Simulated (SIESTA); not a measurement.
Convergence tests of two settings on GaSb (R3m, 2 atoms in the cell)

```yaml
crystal:
  lattice:
    - [0.00000, 3.06525, 3.06525]
    - [3.06525, 0.00000, 3.06525]
    - [3.06525, 3.06525, 0.00000]
  atoms:
    - { symbol: Ga, position: [0.00471, 0.00471, 0.00471] }
    - { symbol: Sb, position: [0.25000, 0.25000, 0.25000] }
```

Base method: GGA PBEsol, numerical atomic orbitals DZP, PseudoDojo PBEsol standard norm-conserving potentials (rewritten from UPF to PSML) run with SIESTA.

Base settings: XC.functional = GGA; XC.authors = PBEsol; potentials = PseudoDojo PBEsol standard; PAO.BasisSize = DZP; PAO.EnergyShift = 0.01 Ry; MeshCutoff = 400 Ry; kgrid.MonkhorstPack = 3 3 3; OccupationFunction = FD; ElectronicTemperature = 232.09 K; MaxSCFIterations = 150.

Core times come from one kind of shared machine, to one figure; runs under 30 s give none.

**The setting basis size**

Level: DFT, GGA PBEsol, numerical atomic orbitals TZDP, PseudoDojo PBEsol standard norm-conserving potentials (rewritten from UPF to PSML).

Moved along: PAO.BasisSize.

The second cell is the first with its lattice scaled by 0.98.

The mesh stays at the base's, so the ladder's end is converged at best in this setting alone.

The sets are ordered by size and need not be nested.

Only quantities that move along the ladder and can be compared are tabulated.

| basis (functions) | energy of the compressed cell less the first (meV/atom) | pressure (GPa) | largest difference of a force vector from the last step's (eV/Å) | core time / last (rough) |
|---|---|---|---|---|
| SZ (18) | 57.16 | 4.44 | 0.158 | – |
| DZ (26) | 16.90 | 0.71 | 0.021 | – |
| SZP (28) | 52.28 | 4.15 | 0.074 | – |
| DZP (36) | 37.01 | 2.67 | 0.017 | 0.5 |
| TZP (44) | 33.11 | 2.20 | 0.012 | 0.6 |
| TZDP (54) | 27.78 | 1.83 | 0.000 | 1 |

Coarsest basis (functions) that holds the energy of the compressed cell less the first within 2 meV/atom: not settled: the last two steps still differ by 5.3 meV/atom, over half the tolerance, so the ladder does not show it.

Coarsest basis (functions) that holds the forces within 0.02 eV/Å: not settled: the last two steps still differ by 0.012 eV/Å, over half the tolerance, so the ladder does not show it.

State of the pressure at the end of the ladder: still drifting one way, by 0.84 GPa over the last two steps, so the last step is no safe reference.

**The relaxed cell against the cutoff**

On GaSb (F-43m, 2 atoms in the cell): atoms on their sites.

In this ladder: MD.TypeOfRun = Broyden; MD.Steps = 40; MD.MaxForceTol = 0.02 eV/Ang; MD.VariableCell = true; MD.MaxStressTol = 0.05 GPa.

The k-point mesh and the DZP basis stay at the base's, so the ladder's end is converged at best in this setting alone.

Only quantities that move along the ladder and can be compared are tabulated.

| MeshCutoff | relaxed volume (Å³/atom) | relaxation steps | core time / last (rough) |
|---|---|---|---|
| 200 Ry (215 Ry used) | 30.868 | 12 | 0.2 |
| 240 Ry (274 Ry used) | 30.684 | 11 | 0.2 |
| 280 Ry (338 Ry used) | 30.692 | 13 | 0.3 |
| 340 Ry (487 Ry used) | 30.618 | 8 | 0.3 |
| 400 Ry (488 Ry used) | 30.618 | 18 | 0.8 |
| 480 Ry (488 Ry used) | 30.577 | 9 | 0.5 |
| 600 Ry (618 Ry used) | 30.584 | 11 | 0.6 |
| 800 Ry (868 Ry used) | 30.589 | 10 | 1 |

Coarsest MeshCutoff that holds the relaxed volume within 0.153 Å³/atom of the last step, with all finer ones: 240 Ry (274 Ry used), at about 0.2 of the last step's time; the step before is off by 0.28 Å³/atom.

At the lowest cutoff the cell relaxes to a volume 0.9 % larger than at the highest. The steps at 340, 400 and 480 Ry used practically the same cutoff, yet their volumes range from 30.577 to 30.618 Å³/atom. Differences this small depend on where the relaxation stops and show no trend with the cutoff.

On the base run: the starting cell has typed, rounded lattice constants, without a prior relaxation at this level. Its lattice was rescaled by up to half a per cent. One atom was moved a little off its site on purpose. Values carry the incompleteness of an atom-centred basis. The run gives no clean gap (levels at the Fermi energy touch, overlap or are partly filled at this smearing), which alone does not show that the compound is a metal. Without a gap this mesh is coarse (it stands for a supercell whose shortest vector is 13 Å).
